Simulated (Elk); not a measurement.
Elk run on InP (F-43m, 2 atoms in the cell): self-consistent single point.

Computed with Elk with PBE, all-electron FP-LAPW, Elk's shipped species files, APW+lo basis with extra local orbitals.

The change in words: lattice scaled by 0.98. Reference geometry:
```
InP
1.0
    0.00000     3.01072     3.01072
    3.01072     0.00000     3.01072
    3.01072     3.01072     0.00000
In P
1 1
Cartesian
  0.00000   0.00000   0.00000
  1.50536   1.50536   1.50536
```

Reference input (self-consistent single point, DFT, PBE, all-electron FP-LAPW, Elk's shipped species files, APW+lo basis with extra local orbitals): xctype = 20; rgkmax = 7.5; swidth = 0.000367493 Ha; ngridk = 5 5 5; gmaxvr = 14 1/bohr; nxlo = 2; lorbcnd = true; rmtscf = 0.96; lmaxi = 2; maxscl = 100. This run's input differs from it in these lines:

```diff
@@ -31,5 +31,5 @@
 avec
-    0.0000000000    5.6894343482    5.6894343482
-    5.6894343482    0.0000000000    5.6894343482
-    5.6894343482    5.6894343482    0.0000000000
+    0.0000000000    5.5756463793    5.5756463793
+    5.5756463793    0.0000000000    5.5756463793
+    5.5756463793    5.5756463793    0.0000000000
```

The program printed (abridged):

```
│ Self-consistent loop started │
│ Loop number : 1 │
 total energy                :     -6227.47656511
│ Loop number : 2 │
 total energy                :     -6227.53441035
RMS change in Kohn-Sham potential (target) :   0.3671972138     (  0.1000000000E-05)
Absolute change in total energy (target)   :   0.5784523471E-01 (  0.1000000000E-03)
│ Loop number : 3 │
 total energy                :     -6227.32951830
RMS change in Kohn-Sham potential (target) :   0.3427498183     (  0.1000000000E-05)
Absolute change in total energy (target)   :   0.1904307359     (  0.1000000000E-03)
│ Loop number : 4 │
   [... lines left out ...]
Absolute change in total energy (target)   :   0.5429477724E-03 (  0.1000000000E-03)
│ Loop number : 13 │
 total energy                :     -6225.50749013
RMS change in Kohn-Sham potential (target) :   0.6697522276E-06 (  0.1000000000E-05)
Absolute change in total energy (target)   :   0.1687104668E-03 (  0.1000000000E-03)
│ Loop number : 14 │
 total energy                :     -6225.50744259
RMS change in Kohn-Sham potential (target) :   0.7442306933E-07 (  0.1000000000E-05)
Absolute change in total energy (target)   :   0.8971960051E-04 (  0.1000000000E-03)
Convergence targets achieved

│ Loop number : 15 │

Energies :
 Fermi                       :     0.169275937053
 total energy                :     -6225.50744157

Density of states at Fermi energy :   0.2721662859E-06
 (states/Hartree/unit cell)

Estimated indirect band gap :   0.2051695474E-01
 from k-point      1 to k-point      1
Estimated direct band gap   :   0.2051695474E-01
 at k-point      1

Charges :
 core                        :    40.00000000
 valence                     :    24.00000000
 interstitial                :    3.725047551
 muffin-tins (core leakage)
  species :    1 (In)
   atom    1                 :    47.19991197     (  0.2374175273E-03)
  species :    2 (P)
   atom    1                 :    13.07504048     (  0.5156389620E-03)
 total in muffin-tins        :    60.27495245
 total calculated charge     :    63.99521415
 total charge                :    64.00000000
 error                       :   0.4785850456E-02

│ Self-consistent loop stopped │
```

The run converged in 15 iterations. The count includes the last loop, which Elk runs after its targets are met. Against the reference run the free energy goes up by 3.6 meV/atom and the gap on the mesh goes from 0.224 to 0.558 eV. The energy change is no guide to which lattice is more stable: the basis also shrinks, from 368 to 356 functions, and the pressures at fixed basis size (-2.6 GPa in the reference cell, 0.96 GPa in this one) point to a fall in energy instead.

The starting cell comes from a database of computed structures (which also holds hypothetical and non-ambient phases and stackings), without a prior relaxation at this level. Its lattice was rescaled by a random factor within 2.5 % of one. For this run, on top of that: lattice scaled by 0.98. Values depend on the basis (sphere radii, cutoffs, local orbitals), which need not be converged.
